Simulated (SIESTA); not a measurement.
Input and output of a relaxation of cell and atoms for LaMg14Sn (Amm2, 16 atoms in the cell) (SIESTA).

Level of theory: GGA PBEsol, numerical atomic orbitals DZP, PseudoDojo PBEsol standard norm-conserving potentials (rewritten from UPF to PSML) (SIESTA).

```
CELL_PARAMETERS angstrom
     10.41230     0.00000     0.00000
      0.00000     3.25118     5.73332
      0.00000    -3.25118     5.73332
ATOMIC_POSITIONS crystal
  La 0.50000 0.66799 0.66799
  Mg 0.00000 0.16820 0.16820
  Mg 0.00000 0.66743 0.66743
  Mg 0.50000 0.16229 0.67481
  Mg 0.50000 0.67481 0.16229
  Mg 0.00000 0.16781 0.66477
  Mg 0.00000 0.66477 0.16781
  Mg 0.23978 0.32703 0.83531
  Mg 0.76022 0.83531 0.32703
  Mg 0.76022 0.32703 0.83531
  Mg 0.23978 0.83531 0.32703
  Mg 0.25386 0.33361 0.33361
  Mg 0.74614 0.33361 0.33361
  Mg 0.23989 0.83638 0.83638
  Mg 0.76011 0.83638 0.83638
  Sn 0.50000 0.16204 0.16204
```

Reference input (self-consistent single point, DFT, GGA PBEsol, numerical atomic orbitals DZP, PseudoDojo PBEsol standard norm-conserving potentials (rewritten from UPF to PSML)): XC.functional = GGA; XC.authors = PBEsol; potentials = PseudoDojo PBEsol standard; PAO.BasisSize = DZP; PAO.EnergyShift = 0.01 Ry; MeshCutoff = 400 Ry; kgrid.MonkhorstPack = 3 5 5 shifted by 0.5 0.5 0.5; OccupationFunction = FD; ElectronicTemperature = 0.1 eV; MaxSCFIterations = 150; SCF.Mixer.Method = Broyden; SCF.Mixer.Weight = 0.25. This run's input differs from it in these lines:

```diff
@@ -56,2 +56,7 @@
 Diag.ParallelOverK           true
+MD.TypeOfRun                 CG
+MD.Steps                     40
+MD.MaxForceTol               0.02 eV/Ang
+MD.VariableCell              true
+MD.MaxStressTol              0.05 GPa
 WriteForces                  true
```

Output (repeated stretches shortened):

```
        iscf     Eharris(eV)        E_KS(eV)     FreeEng(eV)     dDmax    Ef(eV) dHmax(eV)
   scf:    1   -25627.509634   -25668.540036   -25668.755044  1.834547 -3.243015  8.959237
   scf:    2   -25625.091880   -25662.747613   -25662.999357  0.719665 -3.142934 11.443672
   scf:    3   -25675.794303   -25675.350259   -25675.568480  0.500252 -3.212642  2.407657
   scf:    4   -25675.667829   -25675.520975   -25675.740783  0.056182 -3.239482  1.319263
   scf:    5   -25675.628299   -25675.583887   -25675.806306  0.057672 -3.268751  0.211720
   scf:    6   -25675.588917   -25675.587672   -25675.809581  0.009571 -3.271150  0.073183
   scf:    7   -25675.588452   -25675.588126   -25675.809873  0.002864 -3.271528  0.026838
   scf:    8   -25675.588315   -25675.588226   -25675.809919  0.001809 -3.271688  0.010540
   scf:    9   -25675.588243   -25675.588235   -25675.809924  0.000694 -3.271807  0.002779
   scf:   10   -25675.588234   -25675.588235   -25675.809925  0.000100 -3.271873  0.001358
   scf:   11   -25675.588234   -25675.588234   -25675.809925  0.000029 -3.271912  0.000802
SCF Convergence by DM+H criterion
max |DM_out - DM_in|         :     0.0000294722
max |H_out - H_in|      (eV) :     0.0008015717
SCF cycle converged after 11 iterations

Using DM_out to compute the final energy and forces

siesta: E_KS(eV) =           -25675.5882

siesta: E_KS - E_eggbox =    -25675.5882

siesta: Atomic forces (eV/Ang):
     1   -0.000000    0.000000   -0.052243
     2    0.000000   -0.000000    0.085205
     3    0.000000    0.000000   -0.016917
     4   -0.000000    0.048828    0.001217
     5    0.000000   -0.048828    0.001217
     6    0.000000    0.061177   -0.006777
     7   -0.000000   -0.061177   -0.006777
     8    0.129162    0.132013    0.035512
     9   -0.129162   -0.132013    0.035512
    10   -0.129162    0.132013    0.035512
    11    0.129162   -0.132013    0.035512
   [... lines left out ...]
siesta: Pressure (static):         -2.34966415  kBar
siesta: Pressure (total):         -2.34966415  kBar
No target stress found, assuming hydrostatic MD.TargetPressure.
Target stress (kBar)
outcell: Cell volume (Ang**3)        :    385.9863
        iscf     Eharris(eV)        E_KS(eV)     FreeEng(eV)     dDmax    Ef(eV) dHmax(eV)
siesta: Pressure (static):          0.34540574  kBar
siesta: Pressure (total):          0.34540574  kBar
outcell: Cell volume (Ang**3)        :    385.9863
siesta: FreeEng =    -25675.848939
   [... lines left out ...]
siesta:    -0.000289    0.000000   -0.000000
siesta:     0.000000   -0.000079   -0.000000
siesta:    -0.000000   -0.000000   -0.000278

siesta: Cell volume =        385.986295 Ang**3

siesta: Pressure (static):
siesta:                Solid            Molecule  Units
siesta:           0.00000235          0.00000225  Ry/Bohr**3
siesta:           0.00021559          0.00020652  eV/Ang**3
siesta:           0.34540574          0.33087658  kBar
```

The run converged. 

Summary of the result:
```
Quantity                                                                                  Value
------------------------------------  ---------------------------------------------------------
Free energy E − TS                                                               -25675.8489 eV
Fermi level (on the code's own zero)                                                   -3.28 eV
Pressure                                                                               0.03 GPa
Largest force (vector length)                                                        0.016 eV/Å
Final cell                            a = 10.476 Å, b = c = 6.563 Å, α = 58.81°, β = γ = 90.00°
Final volume per atom                                                                  24.12 Å³
Relaxation steps                                                                              9
```

The starting cell comes from a database of computed structures (which also holds hypothetical and non-ambient phases and stackings), without a prior relaxation at this level. Values carry the incompleteness of an atom-centred basis.

Cost on one core of a shared machine: roughly 8 min.
